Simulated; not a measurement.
The parent structure is TiS2 in the CdI2 type structure (space group P-3m1, No. 164; a = 3.410 Å, c = 5.740 Å; layered, stacked along the Cartesian z axis).

Calculations: DFT with r2SCAN+rVV10, PAW potentials and a 500 eV plane-wave cutoff, no SOC.

Before the change:

Smallest direct gap: 0.61 eV
Lattice parameter a: 3.410 Å
Gap character: indirect, Γ → L

Now apply this change: full substitution Ti → Zr, then cell and atoms are relaxed.

Problem. What happens to the smallest direct gap?

Solution. The smallest direct gap increases by 1.194 eV to 1.81 eV.

Problem. Estimate the effect on the lattice parameter a.

Solution. The lattice parameter a increases by 0.264 Å, from 3.410 Å to 3.674 Å.

Problem. What does the calculation give for the gap character after the change?

Solution. The gap character changes from indirect, Γ → L to indirect, K–Γ (87 % along) → L.

No phonon test of stability was made. The final runs are not spin-polarised.
